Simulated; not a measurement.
A structure of (SrTiO3)1/(SrHfO3)6 cubic perovskite (001) superlattice on KTaO3 (SrHfO3 held in this type, which need not be the stable form; untilted and non-polar, as the cell's symmetry holds it, where a distortion can lie lower) off equilibrium:

```xyz
35
Lattice="4.0246 0.0000 0.0000 0.0000 4.0246 0.0000 0.0000 0.0000 29.1399" Properties=species:S:1:pos:R:3 pbc="T T T"
Sr     0.0000     0.0000     0.0000
O      2.0123     2.0123     0.0000
Ti     2.0123     2.0123     1.9359
O      2.0123     0.0000     1.9359
O      0.0000     2.0123     1.9359
Sr     0.0000     0.0000     3.8718
O      2.0123     2.0123     3.8718
Hf     2.0123     2.0123     5.9775
O      2.0123     0.0000     5.9775
O      0.0000     2.0123     5.9775
Sr     0.0000     0.0000     8.0831
O      2.0123     2.0123     8.0831
Hf     2.0123     2.0123    10.1888
O      2.0123     0.0000    10.1888
O      0.0000     2.0123    10.1888
Sr     0.0000     0.0000    12.2945
O      2.0123     2.0123    12.2945
Hf     2.0123     2.0123    14.4002
O      2.0123     0.0000    14.4002
O      0.0000     2.0123    14.4002
Sr     0.0000     0.0000    16.5058
O      2.0123     2.0123    16.5058
Hf     2.0123     2.0123    18.6115
O      2.0123     0.0000    18.6115
O      0.0000     2.0123    18.6115
Sr     0.0000     0.0000    20.7172
O      2.0123     2.0123    20.7172
Hf     2.0123     2.0123    22.8229
O      2.0123     0.0000    22.8229
O      0.0000     2.0123    22.8229
Sr     0.0000     0.0000    24.9285
O      2.0123     2.0123    24.9285
Hf     2.0123     2.0123    27.0342
O      2.0123     0.0000    27.0342
O      0.0000     2.0123    27.0342
```

Level of theory: PBE (plane waves to 420 eV, PAW). Spin–orbit coupling is left out; the runs are not spin-polarised. Its k-point mesh 6×6×1, Fermi–Dirac width 0.01 eV.

### Question
What forces act on the atoms (eV/Å, in the order given), and what is the pressure?

### Answer
| atom | Fx | Fy | Fz |
|---|---|---|---|
| Sr1 | 0.000 | 0.000 | 0.185 |
| O2 | 0.000 | 0.000 | -0.078 |
| Ti3 | 0.000 | 0.000 | 0.000 |
| O4 | 0.000 | 0.000 | 0.000 |
| O5 | 0.000 | 0.000 | 0.000 |
| Sr6 | 0.000 | 0.000 | -0.185 |
| O7 | 0.000 | 0.000 | 0.078 |
| Hf8 | 0.000 | 0.000 | 0.140 |
| O9 | 0.000 | 0.000 | 0.012 |
| O10 | 0.000 | 0.000 | 0.012 |
| Sr11 | 0.000 | 0.000 | -0.018 |
| O12 | 0.000 | 0.000 | -0.029 |
| Hf13 | 0.000 | 0.000 | 0.002 |
| O14 | 0.000 | 0.000 | 0.001 |
| O15 | 0.000 | 0.000 | 0.001 |
| Sr16 | 0.000 | 0.000 | -0.001 |
| O17 | 0.000 | 0.000 | -0.002 |
| Hf18 | 0.000 | 0.000 | 0.000 |
| O19 | 0.000 | 0.000 | 0.000 |
| O20 | 0.000 | 0.000 | 0.000 |
| Sr21 | 0.000 | 0.000 | 0.000 |
| O22 | 0.000 | 0.000 | 0.000 |
| Hf23 | 0.000 | 0.000 | 0.000 |
| O24 | 0.000 | 0.000 | 0.000 |
| O25 | 0.000 | 0.000 | 0.000 |
| Sr26 | 0.000 | 0.000 | 0.001 |
| O27 | 0.000 | 0.000 | 0.002 |
| Hf28 | 0.000 | 0.000 | -0.002 |
| O29 | 0.000 | 0.000 | -0.001 |
| O30 | 0.000 | 0.000 | -0.001 |
| Sr31 | 0.000 | 0.000 | 0.018 |
| O32 | 0.000 | 0.000 | 0.029 |
| Hf33 | 0.000 | 0.000 | -0.140 |
| O34 | 0.000 | 0.000 | -0.012 |
| O35 | 0.000 | 0.000 | -0.012 |

Pressure: 7.18 GPa.
